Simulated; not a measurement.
Input and output of a self-consistent single point for Fe2Ge (P6mm, 3 atoms in the cell) (unnamed code).

Method of the run: PBEsol, default PAW files made with PBE (plane waves; the unnamed code).

```
CELL_PARAMETERS angstrom
      4.17612     0.00000     0.00000
     -2.08806     3.61663     0.00000
      0.00000     0.00000     2.63435
ATOMIC_POSITIONS crystal
  Fe 0.66667 0.33333 0.50000
  Fe 0.33333 0.66667 0.50000
  Ge 0.00000 0.00000 0.01898
```
Moments meant for the start (each program seeds them in its own way; μB, in the order of the atoms Fe Fe Ge): 4.0 4.0 0.0.

Reference input (self-consistent single point, DFT, PBEsol, plane waves, default PAW files made with PBE): basis.ecutwfc = 30.9 Ry; kpoints.mp_grid.grid = 7 7 8; hamiltonian.xc = pbesol; hamiltonian.pseudopotentials = {kind: paw} (the program's default PAW files); magnetization.spin_polarized = true; scf.occupations.method = fermi_dirac; scf.occupations.width = 0.0073 Ry. This run's input differs from it in these lines:

Unnamed-code input:
```diff
@@ -10,3 +10,3 @@
 basis:
-  ecutwfc: 30.9 Ry
+  ecutwfc: 21.7 Ry
 kpoints:
```

The program printed (abridged):

```
SCF iter   1: F=—  HF=-13148.643778 eV  |F-HF|=—  |Δ(HF+E_count)|=         —  Δρ=1.08e-1 (↑1.08e-1 ↓7.71e-2)  dr2=7.66e-1  dr2_m=2.92e0  M=5.472 μB ∫|m|=5.531 μB  β_m=0.30  ethr=1.67e-3  ⟨swp⟩=1.0  Hψ=12172  notcnv=0
Mixer restart at iter 1: flushing history
all-band conjugate gradients solve this SCF's bands
preconditioner: auto → none
   [... lines left out ...]
SCF iter   9: F=—  HF=-13149.409844 eV  |F-HF|=—  |Δ(HF+E_count)|=   1.39e-7  Δρ=4.08e-6 (↑1.43e-6 ↓4.08e-6)  dr2=2.59e-9  dr2_m=2.11e-9  M=5.103 μB ∫|m|=5.187 μB  β_m=0.76  ethr=1.89e-9  ⟨swp⟩=2.5  Hψ=3826  notcnv=0  defer=143
SCF iter  10: F=-13149.409844 eV  HF=-13149.409844 eV  |F-HF|=7.44e-10  |Δ(HF+E_count)|=  8.00e-11  Δρ=1.22e-6 (↑1.22e-6 ↓9.72e-7)  dr2=1.12e-9  dr2_m=1.64e-10  M=5.103 μB ∫|m|=5.187 μB  ethr=5.63e-12  ⟨swp⟩=5.3  Hψ=9348  notcnv=0
SCF 1 converged in 10 iterations: F = -13149.409844 eV  dr2 = 1.12e-9
Magnetization: 5.1027 μB (25.5514 up, 20.4486 down)
Absolute magnetization: 5.1784 μB (∫|ρ↑−ρ↓|, with the PAW one-centre terms)
Spin contamination: 0.0825 ħ² per cell (⟨S²⟩ above its minimum at these occupations)
Per-site moments (μB) at R_I (Å): [(2.470405963872316, 0.9945722703506923), (2.4704059638723157, 0.9945722703506923), (0.025964100769879775, 1.0866689625000001)]
Free energy (F): -13149.409844 eV
Internal energy: -13149.318522 eV  (E = F + TS)
E sigma→0 (E₀):  -13149.364183 eV
Entropy (-TS):   -0.091322 eV (-30.441 meV/atom)
Fermi energy:    16.310914 eV
--- Forces (eV/Å), atoms counted from 1 ---
  atom   1  Fe    -0.00000000    -0.00000000     0.03084125
  atom   2  Fe     0.00000000     0.00000000     0.03084125
  atom   3  Ge    -0.00000000     0.00000000    -0.06168296
--- Stress (GPa, compression-positive) ---
       -5.159776       0.000000       0.000000
        0.000000      -5.159776       0.000000
        0.000000      -0.000000      -6.038030
  P = ⅓ Tr σ = -5.4525 GPa (-54.525 kbar)
  The stress holds the Pulay correction. Without it, at fixed plane waves, as pw.x and ABINIT print it: P = -43.8157 GPa
```

The run converged in 10 iterations. Against the reference run the free energy goes up by 364 meV/atom, the pressure goes from -7.64 to -5.45 GPa, the largest force goes from 0.040 to 0.062 eV/Å and the size of the net moment hardly changes (1.69 to 1.70 μB/atom).

The starting cell comes from a database of computed structures (which also holds hypothetical and non-ambient phases and stackings), without a prior relaxation at this level. Its lattice was rescaled by up to half a per cent. One atom was moved a little off its site on purpose. The magnetic order is the one reached from the typed start; others were not searched systematically. The unnamed code's pressure includes its estimate of the finite-basis (Pulay) stress. Without the estimate this run gives -43.82 GPa. The cutoff lies below the one recommended for these files.
